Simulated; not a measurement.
(MgTe)11/(CdTe)3 zinc blende (110) superlattice on MgTe (MgTe held in this type, which need not be the stable form), space group Pmm2.

```xyz
28
Lattice="4.6033 0.0000 0.0000 0.0000 6.5100 0.0000 0.0000 0.0000 32.4224" Properties=species:S:1:pos:R:3 pbc="T T T"
Mg     0.0000    -0.0004     0.0081
Te     2.3016     1.6100     0.0228
Mg     2.3016     3.2527     2.3092
Te     0.0000     4.8758     2.3052
Mg     0.0000    -0.0055     4.6060
Te     2.3016     1.6208     4.6074
Mg     2.3016     3.2490     6.9079
Te     0.0000     4.8761     6.9068
Mg     0.0000    -0.0059     9.2078
Te     2.3016     1.6210     9.2082
Mg     2.3016     3.2493    11.5086
Te     0.0000     4.8762    11.5086
Mg     0.0000    -0.0059    13.8095
Te     2.3016     1.6210    13.8090
Mg     2.3016     3.2490    16.1093
Te     0.0000     4.8761    16.1104
Mg     0.0000    -0.0055    18.4112
Te     2.3016     1.6208    18.4098
Mg     2.3016     3.2527    20.7080
Te     0.0000     4.8758    20.7121
Mg     0.0000    -0.0004    23.0091
Te     2.3016     1.6100    22.9944
Cd     2.3016     3.2527    25.3406
Te     0.0000     4.9321    25.3373
Cd     0.0000     0.0007    27.7198
Te     2.3016     1.6723    27.7198
Cd     2.3016     3.2527    30.0990
Te     0.0000     4.9321    30.1024
```

Computed with PBE (plane waves to 420 eV, PAW). No spin–orbit coupling; with elements this heavy it can move edges by tenths of an eV. Its k-point mesh 5×4×1, Fermi–Dirac width 0.01 eV.

Problem. List the levels next to the gap at Γ of this cell's own (folded) zone, from the top of the valence band (the table ends after a fixed count of bands, which can cut a degenerate set).

Solution. 
| band | E − E_v (eV) |
|---|---|
| v4 | -0.362 |
| v3 | -0.347 |
| v2 | -0.217 |
| v1 | 0.000 |
| c1 | 1.430 |
| c2 | 2.210 |
| c3 | 2.376 |
| c4 | 2.429 |
